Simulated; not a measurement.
**Effect of isotropic strain +0.15 % on PbI2**

Take PbI2 in the CdI2 type structure (space group P-3m1, No. 164; a = 4.560 Å, c = 7.054 Å) as the base.

One thing is altered: every lattice vector is stretched by 0.15 %, atoms relaxed at fixed cell.

Level of theory: r2SCAN+rVV10, scalar-relativistic without spin-orbit coupling. Γ-centred 8×8×5 mesh, Fermi–Dirac width 0.05 eV.

The volume per atom increases by 0.19 Å³ to 42.53 Å³ and the space group is still P-3m1 (No. 164). The shortest interatomic distance is nearly the same (323.6 pm against 323.8 pm) and the energy hardly moves. The pressure (mean of the normal stresses, compression positive) goes from zero to -0.06 GPa and the band gap stays essentially unchanged (2.58 eV against 2.59 eV). The gap character is still direct at A and the width of the top valence band shrinks by 0.02 eV (0.92 eV → 0.90 eV). The electron mass stays 1.3 mₑ along k, 0.24 mₑ across (at A).

With I and Pb present, leaving out spin-orbit coupling can change the band edges. Masses are band curvatures over ±0.01 Å⁻¹ around the edge. Along k means along the line from Γ to the band edge. Whether these cells are dynamically stable was not tested.
